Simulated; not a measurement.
Step by step: formation energy of B6P (R-3m) from the elements

Subject: the formation energy of B6P (R-3m) from the elements. Reaction: P (black phosphorus) + 6 B (R-3m) → B6P (R-3m). A negative value means that the right-hand side lies lower. The value is per atom of the solid.

B6P (R-3m), 14 atoms in the cell; this is a cell whose start was taken from, or built on, an entry of a structure database, and that this text hasn't matched to a measured one. Conventional cell: a = b = 5.9544 Å, c = 11.7505 Å, α = β = 90.00°, γ = 120.00°.

Setting: static, neutral cells (PAW) whose structures rest at the PBE+D3(BJ) level. The program runs with its PAW set soft_1. Other levels take these structures. The lattices are those relaxed with PBE+D3(BJ), so at other levels the solids can be strained.

Total energies of the cells in eV, at zero smearing width. They compare only within one column; the weights balance every element.

```json
[
 {"cell": "B6P (R-3m)", "atoms": "14", "weight": "+2", "r2SCAN+D4": "-3402.93625"},
 {"cell": "P (black phosphorus)", "atoms": "4", "weight": "−1", "r2SCAN+D4": "-3037.11396"},
 {"cell": "B (R-3m)", "atoms": "12", "weight": "−2", "r2SCAN+D4": "-1879.72327"}
]
```

r2SCAN+D4: 2 × (-3402.93625) − (-3037.11396) − 2 × (-1879.72327) = -9.312 eV; dividing by 28 atoms gives -0.33 eV/atom.

What follows from the r2SCAN+D4 value: A formula unit of B6P has 7 atoms, so it forms with -0.3326 × 7 = -2.328 eV, or -224.6 kJ/mol at 96.485 kJ/mol per eV.
